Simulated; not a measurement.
# Pressure series in AgI

Consider AgI in the rock salt structure (space group Fm-3m, No. 225; a = 5.985 Å; a model cell, its experimental status unchecked).

Cell and atoms are relaxed at each pressure.

Computed with PBEsol (plane waves to 420 eV, PAW, spin-orbit coupling left out).

Notes on the quantities. enthalpy: H = E + PV relative to the base's energy.

```json
[
 {"case": "base", "enthalpy": "–", "band gap": "0.38 eV", "density": "7.27 g/cm³"},
 {"case": "pressure −2 GPa", "enthalpy": "-0.34 eV/atom", "band gap": "0.52 eV", "density": "6.93 g/cm³"},
 {"case": "pressure −1 GPa", "enthalpy": "-0.17 eV/atom", "band gap": "0.45 eV", "density": "7.11 g/cm³"},
 {"case": "pressure 0.9 GPa", "enthalpy": "+0.15 eV/atom", "band gap": "0.33 eV", "density": "7.41 g/cm³"},
 {"case": "pressure 2.1 GPa", "enthalpy": "+0.34 eV/atom", "band gap": "0.26 eV", "density": "7.57 g/cm³"},
 {"case": "pressure 4.5 GPa", "enthalpy": "+0.72 eV/atom", "band gap": "0.15 eV", "density": "7.86 g/cm³"},
 {"case": "pressure 9 GPa", "enthalpy": "+1.40 eV/atom", "band gap": "zero", "density": "8.32 g/cm³"},
 {"case": "pressure 15 GPa", "enthalpy": "+2.25 eV/atom", "band gap": "zero", "density": "8.81 g/cm³"},
 {"case": "pressure 22.5 GPa", "enthalpy": "+3.26 eV/atom", "band gap": "zero", "density": "9.32 g/cm³"},
 {"case": "pressure 30 GPa", "enthalpy": "+4.21 eV/atom", "band gap": "zero", "density": "9.75 g/cm³"}
]
```

A case with no gap was solved on a k-mesh chosen for an insulator, which is coarse for it. With I present, leaving out spin-orbit coupling can change the band edges. Load acts through the strain it causes; cell and atoms are relaxed under it. No phonon test of stability was made. Competing high-pressure phases were not computed. All final runs are without spin polarisation. This is not the structure that AgI has at room temperature and ambient pressure. The zero or small gap of AgI under pressure 2.1 GPa, AgI under pressure 4.5 GPa, AgI under pressure 9 GPa and AgI under pressure 15 GPa can change with the level of theory.

The program is an electronic-structure code.
